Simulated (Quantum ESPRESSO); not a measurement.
# Input and output of a self-consistent single point for KMg6Cd (Amm2, 8 atoms in the cell) (Quantum ESPRESSO)

Method: PBEsol, GBRV 1.5 ultrasoft (PBESOL) pseudopotentials (plane waves; Quantum ESPRESSO).

Input:

```fortran
&control
  calculation = 'scf',
  outdir = './work',
  pseudo_dir = './',
  tprnfor = .true.,
  tstress = .true.,
/
&system
  ibrav = 0,
  nat = 8,
  ntyp = 3,
  ecutwfc = 40,
  ecutrho = 200,
  occupations = 'smearing',
  smearing = 'gauss',
  degauss = 0.0036749,
/
&electrons
  conv_thr = 1.0e-11,
/
ATOMIC_SPECIES
K     39.0983  k_pbesol_v1.4.uspp.F.UPF
Mg    24.3050  mg_pbesol_v1.4.uspp.F.UPF
Cd   112.4140  cd_pbesol_v1.uspp.F.UPF
ATOMIC_POSITIONS crystal
K     0.0000000000    0.8315800000    0.8315800000
Mg    0.0000000000    0.3356100000    0.8284300000
Mg    0.0000000000    0.8284300000    0.3356100000
Mg    0.0000000000    0.3367300000    0.3367300000
Mg    0.5000000000    0.1871400000    0.6569000000
Mg    0.5000000000    0.6569000000    0.1871400000
Mg    0.5000000000    0.1669300000    0.1669300000
Cd    0.5000000000    0.6566900000    0.6566900000
K_POINTS automatic
4 3 3  0 0 0
CELL_PARAMETERS angstrom
   5.2867400000     0.0000000000     0.0000000000
   0.0000000000     3.3604270000     5.7428060000
   0.0000000000    -3.3604270000     5.7428060000
```

Output, abridged:

```
     Message from routine setup:
     using ibrav=0 with symmetry is DISCOURAGED, use correct ibrav instead
     G-vector sticks info
     --------------------
     sticks:   dense  smooth     PW     G-vecs:    dense   smooth      PW
     Sum        2001    1607    467                65813    47119    7271

     bravais-lattice index     =            0
     lattice parameter (alat)  =       9.9905  a.u.
     unit-cell volume          =    1376.9975 (a.u.)^3
     number of atoms/cell      =            8
     number of atomic types    =            3
     number of electrons       =        81.00
     number of Kohn-Sham states=           49
     kinetic-energy cutoff     =      40.0000  Ry
     charge density cutoff     =     200.0000  Ry
     scf convergence threshold =      1.0E-11
     mixing beta               =       0.7000
     number of iterations used =            8  plain     mixing
     Exchange-correlation= SLA  PW   PSX  PSC
                           (   1   4  10   8   0   0   0)

     crystal axes: (cart. coord. in units of alat)
               a(1) = (   1.000000   0.000000   0.000000 )
               a(2) = (   0.000000   0.635633   1.086266 )
               a(3) = (   0.000000  -0.635633   1.086266 )

     reciprocal axes: (cart. coord. in units 2 pi/alat)
               b(1) = (  1.000000  0.000000 -0.000000 )
               b(2) = ( -0.000000  0.786617  0.460292 )
               b(3) = (  0.000000 -0.786617  0.460292 )

     ./k_pbesol_v1.4.uspp.F.UPF
     Pseudo is Ultrasoft + core correction, Zval =  9.0
     Using radial grid of  841 points,  6 beta functions with:
     Q(r) pseudized with  6 coefficients,  rinner =    1.500   1.500   1.500
                                                       1.500   1.500

     ./mg_pbesol_v1.4.uspp.F.UPF
     Pseudo is Ultrasoft, Zval = 10.0
     Using radial grid of  821 points,  7 beta functions with:
     Q(r) pseudized with  8 coefficients,  rinner =    1.200   1.200   1.200
                                                       1.200   1.200

     ./cd_pbesol_v1.uspp.F.UPF
     Pseudo is Ultrasoft + core correction, Zval = 12.0
     Using radial grid of  889 points,  6 beta functions with:
     Q(r) pseudized with  6 coefficients,  rinner =    1.000   1.000   1.000
                                                       1.000   1.000

     atomic species   valence    mass     pseudopotential
     K                 9.00    39.09830     K ( 1.00)
     Mg               10.00    24.30500     Mg( 1.00)
     Cd               12.00   112.41400     Cd( 1.00)

      4 Sym. Ops. (no inversion) found

   Cartesian axes

     site n.     atom                  positions (alat units)
         1        K      tau(   1) = (   0.0000000   0.0000000   1.8066342  )
         2        Mg     tau(   2) = (   0.0000000  -0.3132527   1.2644571  )
         3        Mg     tau(   3) = (   0.0000000   0.3132527   1.2644571  )
         4        Mg     tau(   4) = (   0.0000000   0.0000000   0.7315567  )
         5        Mg     tau(   5) = (   0.5000000  -0.2985950   0.9168520  )
         6        Mg     tau(   6) = (   0.5000000   0.2985950   0.9168520  )
         7        Mg     tau(   7) = (   0.5000000   0.0000000   0.3626608  )
         8        Cd     tau(   8) = (   0.5000000   0.0000000   1.4266801  )

     number of k points=    12  Gaussian smearing, width (Ry)=  0.0037
                       cart. coord. in units 2pi/alat
        k(    1) = (   0.0000000   0.0000000   0.0000000), wk =   0.0555556
        k(    2) = (   0.0000000  -0.2622058   0.1534308), wk =   0.2222222
        k(    3) = (   0.0000000   0.0000000   0.3068616), wk =   0.1111111
   [... 9 lines left out ...]

     Dense  grid:    65813 G-vectors     FFT dimensions: (  45,  60,  60)

     Smooth grid:    47119 G-vectors     FFT dimensions: (  45,  54,  54)

     Initial potential from superposition of free atoms

     starting charge      78.1949, renormalised to      81.0000

     negative rho (up, down):  2.210E-02 0.000E+00

     Self-consistent Calculation

     iteration #  1     ecut=    40.00 Ry     beta= 0.70
     Davidson diagonalization with overlap
     ethr =  1.00E-02,  avg # of iterations =  6.9

     negative rho (up, down):  2.092E-02 0.000E+00

     total energy              =    -921.64569307 Ry
     estimated scf accuracy    <       1.40108813 Ry

     iteration #  2     ecut=    40.00 Ry     beta= 0.70
     Davidson diagonalization with overlap
     ethr =  1.73E-03,  avg # of iterations =  2.0

     negative rho (up, down):  2.153E-02 0.000E+00

     total energy              =    -921.98377513 Ry
     estimated scf accuracy    <       0.11622058 Ry

     iteration #  3     ecut=    40.00 Ry     beta= 0.70
     Davidson diagonalization with overlap
     ethr =  1.43E-04,  avg # of iterations =  6.2

     negative rho (up, down):  2.162E-02 0.000E+00

     total energy              =    -922.00335510 Ry
     estimated scf accuracy    <       0.03147211 Ry

   [... 8 blocks of this kind left out ...]

     iteration # 12     ecut=    40.00 Ry     beta= 0.70
     Davidson diagonalization with overlap
     ethr =  1.01E-12,  avg # of iterations =  2.2

     negative rho (up, down):  2.164E-02 0.000E+00

     total energy              =    -922.01234903 Ry
     estimated scf accuracy    <          9.1E-11 Ry

     iteration # 13     ecut=    40.00 Ry     beta= 0.70
     Davidson diagonalization with overlap
     ethr =  1.12E-13,  avg # of iterations =  4.4

     negative rho (up, down):  2.164E-02 0.000E+00

     End of self-consistent calculation

          k = 0.0000 0.0000 0.0000 (  5869 PWs)   bands (ev):

   -70.4776 -70.3248 -70.3242 -70.2345 -70.2340 -70.1166 -37.4345 -37.4330
   -37.4315 -37.2966 -37.2892 -37.2833 -37.2821 -37.2779 -37.2730 -37.2147
   -37.2114 -37.1906 -37.1838 -37.1813 -37.1806 -37.0927 -37.0724 -37.0661
   -24.9780  -8.6707  -8.6636  -8.6316  -3.0378  -3.0010  -2.9800  -2.9777
    -2.9733  -0.9069   2.9355   3.2537   3.4183   3.8972   4.3464   4.3677
     4.4511   5.4165   7.6722   7.7500   8.2755   8.4482   8.5504   8.5670
     8.7756

          k = 0.0000-0.2622 0.1534 (  5881 PWs)   bands (ev):

   -70.4776 -70.3248 -70.3242 -70.2343 -70.2341 -70.1166 -37.4345 -37.4329
   -37.4315 -37.2955 -37.2900 -37.2832 -37.2822 -37.2775 -37.2738 -37.2138
   -37.2121 -37.1890 -37.1854 -37.1812 -37.1808 -37.0927 -37.0725 -37.0661
   -24.9779  -8.6733  -8.6668  -8.6315  -3.0355  -3.0003  -2.9776  -2.9755
    -2.9743  -0.4178   1.1409   2.6656   3.0805   4.8000   5.0126   5.5260
     5.8269   6.2484   6.5088   7.0605   7.1923   8.0026   8.3043   8.3175
     8.4755

   [... 10 blocks of this kind left out ...]

     the Fermi energy is     5.6526 ev

!    total energy              =    -922.01234903 Ry
     estimated scf accuracy    <          3.7E-12 Ry
     smearing contrib. (-TS)   =      -0.00090399 Ry
     internal energy E=F+TS    =    -922.01144503 Ry

     The total energy is F=E-TS. E is the sum of the following terms:
     one-electron contribution =    -693.89437363 Ry
     hartree contribution      =     344.79433914 Ry
     xc contribution           =    -147.36191015 Ry
     ewald contribution        =    -425.54950039 Ry

     convergence has been achieved in  13 iterations

     negative rho (up, down):  2.164E-02 0.000E+00

     Forces acting on atoms (cartesian axes, Ry/au):

     atom    1 type  1   force =     0.00000000    0.00000000   -0.00238638
     atom    2 type  2   force =     0.00000000    0.00145488   -0.00013520
     atom    3 type  2   force =     0.00000000   -0.00145488   -0.00013520
     atom    4 type  2   force =     0.00000000    0.00000000    0.00183019
     atom    5 type  2   force =     0.00000000   -0.00237951    0.00081306
     atom    6 type  2   force =     0.00000000    0.00237951    0.00081306
     atom    7 type  2   force =     0.00000000    0.00000000   -0.00110752
     atom    8 type  3   force =     0.00000000    0.00000000    0.00030800

     Total force =     0.005223     Total SCF correction =     0.000006

     negative rho (up, down):  2.164E-02 0.000E+00
          total   stress  (Ry/bohr**3)                   (kbar)     P=       -5.36
  -0.00000153   0.00000000   0.00000000           -0.23        0.00        0.00
   0.00000000  -0.00004163   0.00000000            0.00       -6.12        0.00
   0.00000000   0.00000000  -0.00006620            0.00        0.00       -9.74

   JOB DONE.
```

The run converged in 13 iterations.

The starting cell comes from a database of computed structures (which also holds hypothetical and non-ambient phases and stackings), without a prior relaxation at this level. Its lattice was rescaled by a random factor within 2.5 % of one.

Cost on one core of a shared machine: roughly 80 s.
